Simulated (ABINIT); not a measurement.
**ABINIT run on GaP (R3m, 2 atoms in the cell): self-consistent single point**

Method of the run: PBE, PAW (JTH v2.0 PBE PAW) (plane waves; ABINIT).

Input:

```
# GaP, JTH v2.0 PBE PAW
pp_dirpath "./"
pseudos "Ga.GGA_PBE-JTH.xml, P.GGA_PBE-JTH.xml"
acell 7.3043454512 7.3043454512 7.3043454512
rprim
         0.0000000000    0.7071067812    0.7071067812
         0.7071067812    0.0000000000    0.7071067812
         0.7071067812    0.7071067812    0.0000000000
natom 2
ntypat 2
znucl 31 15
typat 1 2
xcart
         0.0288677944    0.0288677944    0.0288677944
         1.3665875000    1.3665875000    1.3665875000
      Angstrom
ecut 21 Ha
pawecutdg 42 Ha
pawxcdev 0
occopt 3
tsmear 0.02 eV
nband 14
kptopt 1
ngkpt 4 4 4
nshiftk 1
shiftk 0 0 0
nstep 50
tolvrs 1.0e-12
prtwf 0
prtden 0
prtvol 1
enunit 2
```

The program printed (abridged):

```
 Symmetries : space group R3 m (#160); Bravais hR (rhombohedral)

 -outvars: echo values of preprocessed input variables --------
            acell      7.3043454512E+00  7.3043454512E+00  7.3043454512E+00 Bohr
             ecut      2.10000000E+01 Hartree
           enunit           2
              ixc     -101130
         kptrlatt        4    0    0      0    4    0      0    0    4
          kptrlen      2.92173818E+01
            natom           2
            nband          14
            ngfft          32      32      32
          ngfftdg          45      45      45
             nkpt          13
            nstep          50
             nsym           6
           ntypat           2
           occopt           3
        pawecutdg      4.20000000E+01 Hartree
         pawxcdev           0
            rprim      0.0000000000E+00  7.0710678120E-01  7.0710678120E-01
                       7.0710678120E-01  0.0000000000E+00  7.0710678120E-01
                       7.0710678120E-01  7.0710678120E-01  0.0000000000E+00
          spgroup         160
           tolvrs      1.00000000E-12
           tsmear      7.34986508E-04 Hartree
            typat      1  2
           useylm           1
             xred      5.2810000321E-03  5.2810000321E-03  5.2810000321E-03
                       2.5000000109E-01  2.5000000109E-01  2.5000000109E-01
            znucl       31.00000   15.00000

== DATASET  1 ==================================================================

 Real(R)+Recip(G) space primitive vectors, cartesian coordinates (Bohr,Bohr^-1):
 R(1)=  0.0000000  5.1649522  5.1649522  G(1)= -0.0968063  0.0968063  0.0968063
 R(2)=  5.1649522  0.0000000  5.1649522  G(2)=  0.0968063 -0.0968063  0.0968063
 R(3)=  5.1649522  5.1649522  0.0000000  G(3)=  0.0968063  0.0968063 -0.0968063
 Unit cell volume ucvol=  2.7556808E+02 bohr^3
 Angles (23,13,12)=  6.00000000E+01  6.00000000E+01  6.00000000E+01 degrees

 Coarse grid specifications (used for wave-functions):

 getcut: wavevector=  0.0000  0.0000  0.0000  ngfft=  32  32  32
         ecut(hartree)=     21.000   => boxcut(ratio)=   2.12370

 Fine grid specifications (used for densities):

 getcut: wavevector=  0.0000  0.0000  0.0000  ngfft=  45  45  45
         ecut(hartree)=     42.000   => boxcut(ratio)=   2.06482

   4.33120550E+02                                ecore*ucvol(ha*bohr**3)

_setup2: Arith. and geom. avg. npw (full set) are    1268.922    1268.888

--- !BeginCycle
solver: {iscf: 17, nstep: 50, nline: 4, wfoptalg: 10, }
tolerances: {tolvrs: 1.00E-12, }
...

     iter   Etot(hartree)      deltaE(h)  residm     nres2
 ETOT  1  -85.706521467721    -8.571E+01 1.038E-01 4.274E+00
 ETOT  2  -85.769374123752    -6.285E-02 3.647E-03 4.869E-01
 ETOT  3  -85.769057582276     3.165E-04 3.200E-04 5.521E-02
 ETOT  4  -85.769136535383    -7.895E-05 1.528E-04 7.182E-03
 ETOT  5  -85.769155695468    -1.916E-05 3.437E-05 1.552E-03
 ETOT  6  -85.769183326133    -2.763E-05 2.377E-05 4.870E-05
   [... 4 lines left out ...]
 ETOT 11  -85.769183504054    -5.878E-11 6.960E-06 8.079E-10
 ETOT 12  -85.769183504063    -8.683E-12 5.651E-06 7.162E-11
 ETOT 13  -85.769183504063     0.000E+00 4.396E-06 2.674E-11
 ETOT 14  -85.769183504063    -5.258E-13 3.512E-06 2.897E-12
 ETOT 15  -85.769183504064    -7.105E-13 2.768E-06 1.549E-13

 At SCF step   15       nres2   =  1.55E-13 < tolvrs=  1.00E-12 =>converged.

 Cartesian components of stress tensor (hartree/bohr^3)
  sigma(1 1)= -7.83150033E-05  sigma(3 2)= -3.09786391E-05
  sigma(2 2)= -7.83150033E-05  sigma(3 1)= -3.09786391E-05
  sigma(3 3)= -7.83150033E-05  sigma(2 1)= -3.09786391E-05

 ----iterations are completed or convergence reached----

 reduced coordinates (array xred) for    2 atoms
       0.005281000032      0.005281000032      0.005281000032
       0.250000001088      0.250000001088      0.250000001088
 cartesian forces (eV/Angstrom) at end:
    1     -0.31607261076502    -0.31607261076502    -0.31607261076502
    2      0.31607261076502     0.31607261076502     0.31607261076502
 frms,max,avg= 3.1607261E-01 3.1607261E-01   1.333E-05  1.333E-05  1.333E-05 e/A
 length scales=  7.304345451200  7.304345451200  7.304345451200 bohr
              =  3.865293136443  3.865293136443  3.865293136443 angstroms
 Fermi (or HOMO) energy (hartree) =   0.22275   Average Vxc (hartree)=  -0.34087
 Eigenvalues (hartree) for nkpt=  13  k points:
 kpt#   1, nband= 14, wtk=  0.01563, kpt=  0.0000  0.0000  0.0000 (reduced coord)
  -0.34921   -0.34871   -0.34871   -0.34541   -0.34541   -0.27009    0.18037    0.19012
   0.19012    0.25100    0.32690    0.32690    0.33289    0.50864
      occupation numbers for kpt#   1
   2.00000    2.00000    2.00000    2.00000    2.00000    2.00000    2.00000    2.00000
   2.00000    0.00000    0.00000    0.00000    0.00000    0.00000
 prteigrs : prtvol=0 or 1, do not print more k-points.

 Fermi (or HOMO) energy (eV) =   6.06137   Average Vxc (eV)=  -9.27561
 Eigenvalues (   eV  ) for nkpt=  13  k points:
 kpt#   1, nband= 14, wtk=  0.01563, kpt=  0.0000  0.0000  0.0000 (reduced coord)
  -9.50237   -9.48890   -9.48890   -9.39913   -9.39913   -7.34960    4.90815    5.17330
   5.17330    6.82996    8.89547    8.89547    9.05829   13.84076
 prteigrs : prtvol=0 or 1, do not print more k-points.

--- !EnergyTerms
comment             : Components of total free energy in Hartree
kinetic             :  7.46051672172739E+00
hartree             :  2.78152106094214E+01
xc                  : -3.87745750852849E+00
Ewald energy        : -4.80942425226955E+01
psp_core            :  1.57173699063497E+00
local_psp           : -7.23809441288147E+01
spherical_terms     :  1.73599631441576E+00
internal            : -8.57691835238392E+01
'-kT*entropy'       :  5.64476815589744E-16
total_energy        : -8.57691835238392E+01
total_energy_eV     : -2.33389817622598E+03
...

-Cartesian components of stress tensor (GPa)         [Pressure=  2.3041E+00 GPa]
- sigma(1 1)= -2.30410656E+00  sigma(3 2)= -9.11422876E-01
- sigma(2 2)= -2.30410656E+00  sigma(3 1)= -9.11422876E-01
- sigma(3 3)= -2.30410656E+00  sigma(2 1)= -9.11422876E-01

 Calculation completed.
```

The run converged in 15 iterations.

The starting cell has typed, rounded lattice constants, without a prior relaxation at this level. Its lattice was rescaled by up to half a per cent. One atom was moved a little off its site on purpose.
